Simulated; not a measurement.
The starting structures come from a database of crystals and need not be the phases stable at ambient conditions.

By PBEsol, the system below comes out a metal.

Without scattering a metal conducts by its projected Fermi surface.

Input:

```
CELL_PARAMETERS angstrom
      5.58432     0.00000     0.00000
      2.79216    12.07652     0.00000
      2.79216     0.00000     2.79216
ATOMIC_POSITIONS crystal
  Ti 0.67200 0.65600 0.50000
  Ti 0.92200 0.15600 0.00000
  Ti 0.07800 0.84400 0.00000
  Ti 0.82800 0.34400 0.50000
  Al 0.41362 0.17276 0.00000
  Al 0.16362 0.67276 0.50000
  Al 0.33638 0.32724 0.50000
  Al 0.58638 0.82724 0.00000
  Al 0.25003 0.49994 0.00000
  Al 0.00003 0.99994 0.50000
  Al 0.49997 0.00006 0.50000
  Al 0.74997 0.50006 0.00000
```

Space group of this cell: I4_1/amd. The cell is taken as given; by PBEsol its mean pressure is -1.0 GPa.

The current flows along the normal of the first two printed cell vectors, the (110) plane of the conventional cell. No spin-orbit coupling; the value is a mean over 0.1 eV about the Fermi level.

Problem. Give the ballistic conductance per area that PBEsol yields.

Solution. 0.41 × 10¹⁵ S/m² for both spins.
